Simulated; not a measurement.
# KF under a change: biaxial strain −1.00 %, plane normal [001], relaxed out of plane

The parent structure is KF in the rock salt structure (space group Fm-3m, No. 225; a = 5.421 Å). Axes: x, y, z lie along the cube axes.

Perturbation: compressive biaxial strain of 1.00 % in the plane normal to [001], as in epitaxy on a mismatched substrate; the out-of-plane cell vector and the atoms relax.

Level of theory: Kohn–Sham DFT with the PBE functional, run with PAW and 420 eV plane waves, no SOC. k-mesh 11×11×11 (Γ-centred); smearing 0.05 eV (Fermi–Dirac).

The volume per atom falls by 0.30 Å³, from 19.91 Å³ to 19.61 Å³ and the space group changes from Fm-3m (No. 225) to I4/mmm (No. 139). The energy goes up by 0.9 meV/atom and the pressure (mean of the normal stresses, compression positive) goes from zero to 4.7 kbar. The band gap increases by 0.07 eV to 6.03 eV and the gap character is still direct at Γ. The electron mass remains 0.55 mₑ (at Γ) and the valence-band top at Γ (three highest levels, from the VBM) goes from 0.00, 0.00, 0.00 eV to 0.00, 0.00, -0.02 eV. The out-of-plane strain comes out as +0.50 % and the ratio −ε⊥/ε∥ comes out as 0.50. The mean in-plane stress (compression positive) is +0.7 GPa.

Effective masses come from finite differences of ±0.01 Å⁻¹. Stability against distortions was not tested. Labels are those of the standard path for the cell's own space group.
